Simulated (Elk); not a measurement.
## Short convergence ladders for Tl (P-3m1, 2 atoms in the cell)

```
CELL_PARAMETERS angstrom
      1.72481    -2.98746     0.00000
      1.72481     2.98746     0.00000
      0.00000     0.00000     5.50344
ATOMIC_POSITIONS crystal
  Tl 0.33333 0.66667 0.25909
  Tl 0.66667 0.33333 0.75000
```

Base method: PBE, all-electron FP-LAPW, Elk's shipped species files, APW+lo basis with extra local orbitals (Elk).

Base settings: xctype = 20; rgkmax = 7.5; stype = 3; swidth = 0.00367493 Ha; ngridk = 4 4 2; tforce = true; gmaxvr = 18 1/bohr; lmaxapw = 10; lmaxo = 8; nxlo = 2. The self-consistent loop's target for the change in total energy is 1e-4 Ha per cell, which is about as large as the differences below, so small steps between neighbouring rows may be noise.

**The setting gmaxvr**

The mesh stays at the base's, so the ladder's end is converged at best in this setting alone.

Only quantities that move along the ladder and can be compared are tabulated.

```tsv
gmaxvr	free energy less the last step's (meV/atom)
8 1/bohr	-1.45
10 1/bohr	-1.20
12 1/bohr	-0.91
14 1/bohr	-0.76
16 1/bohr	-0.64
18 1/bohr	-0.41
20 1/bohr	-0.38
24 1/bohr	0.00
```

State of the free energy at the end of the ladder: still drifting one way, by 0.41 meV/atom over the last two steps, so the last step is no safe reference.

**The setting lmaxo**

Moved along: lmaxi, which is 3 at lmaxo = 3 and 4 at all other steps.

The mesh stays at the base's, so the ladder's end is converged at best in this setting alone.

Only quantities that move along the ladder and can be compared are tabulated.

| lmaxo | free energy less the last step's (meV/atom) |
|---|---|
| 3 | 0.24 |
| 4 | 0.55 |
| 5 | 0.67 |
| 7 | -0.10 |
| 8 | 0.00 |

All steps lie within 1 meV/atom of the last one. At this energy target the ladder can't tell which lmaxo is converged more tightly than that.

On the base run: the starting cell has typed, rounded lattice constants, without a prior relaxation at this level. Its lattice was rescaled by up to half a per cent. One atom was moved a little off its site on purpose. Values depend on the basis (sphere radii, cutoffs, local orbitals), which need not be converged. Without a gap this mesh is coarse (it stands for a supercell whose shortest vector is 11 Å).
